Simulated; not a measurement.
LiFeAs: response to strain

The reference is LiFeAs (space group P4/nmm, No. 129; a = 3.7285 Å, c = 6.0555 Å; weakly magnetic (sensitive to the mesh)). Axes: x, y, z lie along a, b, c of the conventional cell.

Strains are applied to the cell and any free atomic positions relax; under biaxial strain the out-of-plane vector relaxes too; under stress the whole cell relaxes.

Calculations: plane-wave PAW DFT at the PBEsol level (unnamed code 420 eV), no spin-orbit coupling.

Notes on the quantities. pressure: mean of the normal stresses, compression positive.

```tsv
change	largest site moment	pressure	magnetic state	volume per atom
base	0.29 μB	0.0 GPa	weakly magnetic (sensitive to the mesh)	14.03 Å³
biaxial strain −1.78 %, plane normal [001], relaxed out of plane	0.38 μB	2.2 GPa	ferromagnetic	13.70 Å³
biaxial strain +0.62 %, plane normal [001], relaxed out of plane	0.26 μB	-0.7 GPa	weakly magnetic (sensitive to the mesh)	14.15 Å³
isotropic strain −0.21 %	0.30 μB	0.5 GPa	weakly magnetic (sensitive to the mesh)	13.94 Å³
uniaxial stress, 2 GPa tension along z	0.33 μB	–	ferromagnetic	14.24 Å³
```

Other magnetic orders, which the real material may have, were not ruled out. Without a gap, meshes like the base's 13×13×8 leave anisotropic stresses uncertain by several tenths of a GPa, and small strain energies with them. Stability under load was not tested beyond the relaxation. Seeded moments were not kept for the base.
